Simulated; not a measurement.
Consider this model of amorphous Zr20O43Lu2.

```xyz
65
Lattice="9.4291 0.0999 0.2402 0.0999 10.0761 0.0556 0.2402 0.0556 8.8665" Properties=species:S:1:pos:R:3 pbc="T T T"
Zr     4.4257     9.6990     8.0479
Zr     4.5757     0.5978     2.5275
Zr     8.2474     9.8712     3.4303
Zr     7.4161     1.7477     0.6132
Zr     2.7371     1.9536     5.0983
Zr     8.8627     6.9090     4.9129
Zr     5.5681     7.7655     5.2640
Zr     7.8154     7.5219     8.3516
Zr     0.6846     4.1251     7.3385
Zr     6.7668     4.7814     6.7827
Zr     6.2090     1.4892     6.1913
Zr     8.2099     5.0719     1.7119
Zr     1.3596     2.1052     1.5743
Zr     4.1399     2.8460     8.6354
Zr     2.3345     5.0724     2.8010
Zr     4.8035     7.2863     1.5191
Zr     2.4080     8.2098     4.2315
Zr     1.5469     7.2592     0.4264
Zr     3.5833     5.7340     7.0427
Zr     0.7729     9.6362     7.1353
O      2.6296     3.7677     1.1275
O      0.8958     2.5323     5.8498
O      7.8852     1.0537     4.9040
O      2.7607     3.8501     7.1399
O      4.9833     1.5095     4.3197
O      3.5161     7.5961     5.8914
O      8.8958     4.8661     6.0394
O      4.4263     5.5075     2.5488
O      4.8806     2.3996     1.6251
O      7.2710     8.1649     4.1288
O      4.0807     1.6480     6.6911
O      9.2519     8.2048     6.6222
O      7.2527     2.8984     7.5787
O      9.1959     8.3122     0.3781
O      3.7954     6.7474     8.8060
O      2.5691     1.2939     0.1380
O      9.3180     3.2200     0.4314
O      8.6157     0.7009     8.1257
O      8.2202     5.4758     8.4390
O      6.5444     3.4187     5.2211
O      6.6243     0.2838     2.0469
O      7.1956     6.8661     6.4127
O      2.4178     9.0052     8.1180
O      7.2672     3.3458     2.1854
O      5.1620     5.6881     5.6279
O      9.0971     1.0659     2.0532
O      0.7996     3.5149     2.9797
O      1.5475     6.0269     7.6508
O      1.5317     6.2988     4.4440
O      4.5223     8.5292     3.5935
O      5.9296     8.2173     8.5114
O      0.6633     5.7545     1.5339
O      5.7239     1.1473     8.3717
O      5.1326     4.6102     8.0136
O      0.3929     8.5066     3.6317
O      6.8317     6.6892     1.4254
O      2.0247     9.9839     5.4721
O      4.1350     9.2836     1.1883
O      2.5709     1.1337     3.0738
O      3.2298     3.7159     4.1632
O      8.0368     5.4754     3.7126
O      2.6052     7.3170     2.2619
O      5.6825     9.5178     6.2827
Lu     8.7198     3.2279     4.6227
Lu     5.3280     3.7105     3.3990
```

The numbers are results of PBE, scalar-relativistic without spin-orbit coupling (plane waves to 420 eV, PAW), not measurements.

It comes from a melt-quench run on a machine-learned potential (CHGNet), relaxed afterwards by DFT. O atoms were pushed apart under 1.9 Å during the dynamics, to hinder bonds among them. The hot cell started wider than the set density and was brought back towards it in steps. It is the lowest in DFT energy of 2 quenches. It is a model cell: composition and starting density were chosen by hand, and all elements were melted together. No dispersion term was used. Its density started from a set value of 5.65 and ended at 5.65 g/cm³. Cooling (nominally 450 K/ps over its main leg) ran many orders faster than in experiment, which tends to leave more defects and strain. One small periodic cell is one sample of the glass; other quenches scatter about these values. The volume was held where the preparation left it and the shape relaxed, at a PBE pressure of -1.6 GPa (tension). Stress components on the final sampling reach 1.8 GPa.

Neighbours within Zr-Zr 3.41 Å, Zr-O 2.62 Å, Zr-Lu 3.76 Å, O-O 1.58 Å, O-Lu 2.78 Å, Lu-Lu 4.11 Å count as bonded. Two cations that share two anions don't count as bonded, nor two that share one unless they lie closer than Zr-Zr 3.32 Å, Zr-Lu 3.66 Å, Lu-Lu 4.00 Å.

**Question.** Give the coordination numbers, mean bond lengths and angles.

**Answer.** 
The mean coordination of Zr by anions is 6.30 (2 with 5, 10 with 6, 8 with 7); 3 close contacts or bonds to cations besides. The mean coordination of O is 3.21 (1 with 2, 32 with 3, 10 with 4), the mean coordination of Lu by anions comes out as 6.00 (2 with 6); 5 close contacts or bonds to cations besides and the mean Zr-O bond comes out as 2.161 Å (spread 0.114 Å, 126 counted). The mean O-Lu bond is 2.271 Å (spread 0.109 Å, 12 counted). The mean Zr-Lu close contact is 3.575 Å (spread 0.066 Å, 3 counted). The mean Lu-Lu close contact is 3.638 Å (spread 0.000 Å, 1 counted). The bond angle at Zr is mean 101.9°, spread 30.0°. The bond angle at O comes out as mean 113.5°, spread 15.9° and the bond angle at Lu is mean 96.0°, spread 33.5°. These angles run over all neighbours that count as bonded, the close cations included, so the value at Lu is not that of O-Lu-O angles alone.
